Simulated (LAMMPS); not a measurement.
System: a melt made from SiO2 (stishovite, a high-pressure form), 16416 atoms, at 2640 K and 0 GPa, brought to that temperature within a few picoseconds.

Computed with classical MD, pair style vashishta, file SiO.1994.vashishta (LAMMPS).

```
Quantity                                                                                                                                    Value
------------------------------------------------------------  -----------------------------------------------------------------------------------
state found                                                                                                                                liquid
density                                                                                                                       1.699 ± 0.004 g/cm³
volume per atom                                                                                                              19.57 ± 0.04 Å³/atom
enthalpy per atom                                                                                                          -6.713 ± 0.003 eV/atom
first peak of g(r), O-Si                                                                                                      1.60 Å, height 15.0
most common O-Si-O angle                                      at the 3° bin centred on 109.5°, after smoothing over three bins (mean of all 110°)
most common Si-O-Si angle                                     at the 3° bin centred on 145.5°, after smoothing over three bins (mean of all 148°)
mean frequency of the vibrational (phonon) density of states                                                                             17.5 THz
cost                                                                                                               around 50 core-minutes (rough)
```

Potential: file SiO.1994.vashishta of the LAMMPS distribution; its header cites Nakano, Kalia, and Vashishta, J. Non-Crystal. Solids, v. 171, p. 157 (1994).

Caution: enthalpy drifts during the constant-pressure average of 15 ps, so the melt isn't equilibrated, and its density, enthalpy and structure can still depend on how it was made. The density is far below that of real molten silica, and about a fifth of the Si atoms have only three O neighbours. Caution: a run this short can hold a crystal over, or a liquid under, the potential's own melting point, which these runs don't give.

States go by the mean squared displacement: a species diffuses where it passes 1.5 Å², still rises and gives D over 1e-6 cm²/s; a crystal has left its structure where atoms lie 0.35 Å off their sites on average or a cubic box changes its shape by 3 %, or the axial ratios of another lie 8 % off the starting cell's, which the potential's own relaxation can also do.

Uncertainties are statistical and leave out this drift and the potential's own error.

| q (1/Å) | number structure factor |
|---|---|
| 0.6800 | 0.935 |
| 0.8800 | 0.931 |
| 1.080 | 1.04 |
| 1.280 | 1.19 |
| 1.480 | 1.23 |
| 1.680 | 1.13 |
| 1.880 | 0.941 |
| 2.080 | 0.750 |
| 2.280 | 0.631 |
| 2.480 | 0.617 |
| 2.680 | 0.695 |
| 2.880 | 0.788 |
| 3.080 | 0.834 |
| 3.280 | 0.830 |
| 3.480 | 0.816 |
| 3.680 | 0.821 |
| 3.880 | 0.851 |
| 4.080 | 0.906 |
| 4.280 | 0.990 |
| 4.480 | 1.11 |
| 4.680 | 1.25 |
| 4.880 | 1.39 |
| 5.080 | 1.44 |
| 5.280 | 1.36 |
| 5.480 | 1.19 |
| 5.680 | 1.02 |
| 5.880 | 0.906 |
| 6.080 | 0.841 |
| 6.280 | 0.806 |
| 6.480 | 0.788 |
| 6.680 | 0.786 |
| 6.880 | 0.804 |
| 7.080 | 0.846 |
| 7.280 | 0.912 |
| 7.480 | 0.988 |
| 7.680 | 1.05 |
| 7.880 | 1.09 |
| 8.080 | 1.10 |
| 8.280 | 1.10 |
| 8.480 | 1.09 |
| 8.680 | 1.08 |
| 8.880 | 1.07 |
| 9.080 | 1.05 |
| 9.280 | 1.04 |
| 9.480 | 1.03 |
| 9.680 | 1.02 |
| 9.880 | 0.998 |
| 10.08 | 0.978 |
| 10.28 | 0.957 |
| 10.48 | 0.938 |
| 10.68 | 0.923 |
| 10.88 | 0.917 |
| 11.08 | 0.921 |
| 11.28 | 0.934 |
| 11.48 | 0.957 |
| 11.68 | 0.986 |
| 11.88 | 1.02 |
